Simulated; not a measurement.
monolayer InSe under biaxial strain, atoms relaxed at each strain; no spin-orbit coupling. Depth of the valence edge below the vacuum level, read on the runs' k-meshes; the valley that forms the edge may change with strain.

Level of theory: PBE (plane waves to 420 eV, PAW).

| run | strain (%) | valence edge below vacuum (eV) |
|---|---|---|
| -4 % | -4 | 6.12 |
| -2 % | -2 | 6.04 |
| +0 % | 0 | ? |
| +2 % | 2 | 5.85 |
| +4 % | 4 | 5.78 |
| +6 % | 6 | 5.74 |

Task: Fit a straight line y = a·x + b by least squares to the 5 complete rows (x: strain (%); y: valence edge below vacuum (eV)).

Result: the means are x̄ = 1.20 and ȳ = 5.9060; Σ(x − x̄)² = 68.800 and Σ(x − x̄)(y − ȳ) = -2.7360, so a = -0.040 and b = ȳ − a·x̄ = 5.954. The largest residual is 0.025. The edge moves by 0.040 eV on the absolute scale for each 1 % of biaxial strain.

Task: What does the line predict for the withheld row, +0 %, and what did the calculation give?

Result: the line gives 5.95; the calculation gave 5.94, a miss of -0.01, of the size of the fitted rows' scatter and rounding.
